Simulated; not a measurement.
A structure of Zr-slab on MoTe2 (a run towards one local minimum of the spacing) (MoTe2 trigonal-prismatic (1H); layers strained to one cell) off equilibrium:

```yaml
crystal:
  lattice:
    - [6.06843, 0.00000, 0.00000]
    - [-3.03422, 5.25542, 0.00000]
    - [0.00000, 0.00000, 32.20000]
  atoms:
    - { symbol: Te, position: [0.33333, 0.00000, 0.27950] }
    - { symbol: Te, position: [0.66667, 0.66667, 0.27950] }
    - { symbol: Te, position: [0.00000, 0.33333, 0.27950] }
    - { symbol: Mo, position: [0.33333, 0.33333, 0.33571] }
    - { symbol: Mo, position: [0.66667, 0.00000, 0.33571] }
    - { symbol: Mo, position: [0.00000, 0.66667, 0.33571] }
    - { symbol: Te, position: [0.33333, 0.00000, 0.39193] }
    - { symbol: Te, position: [0.66667, 0.66667, 0.39193] }
    - { symbol: Te, position: [0.00000, 0.33333, 0.39193] }
    - { symbol: Zr, position: [0.33333, 0.66667, 0.48199] }
    - { symbol: Zr, position: [0.33333, 0.16667, 0.48199] }
    - { symbol: Zr, position: [0.83333, 0.66667, 0.48199] }
    - { symbol: Zr, position: [0.83333, 0.16667, 0.48199] }
    - { symbol: Zr, position: [0.50000, 0.50000, 0.56149] }
    - { symbol: Zr, position: [0.50000, 0.00000, 0.56149] }
    - { symbol: Zr, position: [0.00000, 0.50000, 0.56149] }
    - { symbol: Zr, position: [0.00000, 0.00000, 0.56149] }
    - { symbol: Zr, position: [0.33333, 0.66667, 0.64099] }
    - { symbol: Zr, position: [0.33333, 0.16667, 0.64099] }
    - { symbol: Zr, position: [0.83333, 0.66667, 0.64099] }
    - { symbol: Zr, position: [0.83333, 0.16667, 0.64099] }
    - { symbol: Zr, position: [0.50000, 0.50000, 0.72050] }
    - { symbol: Zr, position: [0.50000, 0.00000, 0.72050] }
    - { symbol: Zr, position: [0.00000, 0.50000, 0.72050] }
    - { symbol: Zr, position: [0.00000, 0.00000, 0.72050] }
```

These are PBE+D3(BJ) (plane waves to 420 eV, PAW) values and carry that method's errors. Spin–orbit coupling is left out; the runs are not spin-polarised. Its k-point mesh 6×6×1, Fermi–Dirac width 0.05 eV. A dipole correction is on.

Q: What forces act on the atoms (eV/Å, in the order given)?

A: 
```json
[
 {"atom": "Te1", "Fx": "0.002", "Fy": "0.014", "Fz": "-0.081"},
 {"atom": "Te2", "Fx": "0.011", "Fy": "-0.009", "Fz": "-0.081"},
 {"atom": "Te3", "Fx": "-0.013", "Fy": "-0.005", "Fz": "-0.081"},
 {"atom": "Mo4", "Fx": "0.020", "Fy": "-0.058", "Fz": "-0.212"},
 {"atom": "Mo5", "Fx": "0.040", "Fy": "0.047", "Fz": "-0.212"},
 {"atom": "Mo6", "Fx": "-0.060", "Fy": "0.011", "Fz": "-0.212"},
 {"atom": "Te7", "Fx": "0.033", "Fy": "-0.045", "Fz": "0.744"},
 {"atom": "Te8", "Fx": "-0.055", "Fy": "-0.006", "Fz": "0.744"},
 {"atom": "Te9", "Fx": "0.022", "Fy": "0.051", "Fz": "0.744"},
 {"atom": "Zr10", "Fx": "0.000", "Fy": "0.000", "Fz": "-0.779"},
 {"atom": "Zr11", "Fx": "0.091", "Fy": "-0.161", "Fz": "-0.820"},
 {"atom": "Zr12", "Fx": "-0.185", "Fy": "0.002", "Fz": "-0.820"},
 {"atom": "Zr13", "Fx": "0.094", "Fy": "0.159", "Fz": "-0.820"},
 {"atom": "Zr14", "Fx": "0.018", "Fy": "0.164", "Fz": "0.039"},
 {"atom": "Zr15", "Fx": "-0.151", "Fy": "-0.066", "Fz": "0.039"},
 {"atom": "Zr16", "Fx": "0.133", "Fy": "-0.098", "Fz": "0.039"},
 {"atom": "Zr17", "Fx": "0.000", "Fy": "0.000", "Fz": "0.024"},
 {"atom": "Zr18", "Fx": "0.000", "Fy": "0.000", "Fz": "0.261"},
 {"atom": "Zr19", "Fx": "-0.009", "Fy": "0.001", "Fz": "0.226"},
 {"atom": "Zr20", "Fx": "0.006", "Fy": "0.007", "Fz": "0.226"},
 {"atom": "Zr21", "Fx": "0.003", "Fy": "-0.008", "Fz": "0.226"},
 {"atom": "Zr22", "Fx": "-0.016", "Fy": "-0.014", "Fz": "0.203"},
 {"atom": "Zr23", "Fx": "0.020", "Fy": "-0.007", "Fz": "0.203"},
 {"atom": "Zr24", "Fx": "-0.004", "Fy": "0.021", "Fz": "0.203"},
 {"atom": "Zr25", "Fx": "0.000", "Fy": "0.000", "Fz": "0.197"}
]
```
